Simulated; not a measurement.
Ga (space group Fmmm, No. 69; a hypothetical phase, not in the database extracts checked)

```
Ga
1.0
    0.00000     2.51581     5.18369
    1.39369     0.00000     5.18369
    1.39369     2.51581     0.00000
Ga
2
Direct
  0.87110   0.87110   0.12890
  0.12890   0.12890   0.87110
```

Computed with PBE-D3(BJ) (PAW; 420 eV plane waves; no spin-orbit coupling). Settings: 19×19×19 k-points, 0.05 eV Fermi–Dirac smearing.

```yaml
volume_per_atom: 18.18 Å³
density: 6.37 g/cm³
band_gap: zero
total_energy: -3783.301 eV/atom (σ→0; compares only within this code and set-up)
```

No phonon test of stability was made. The base started in Cmce and relaxed to Fmmm at this level.
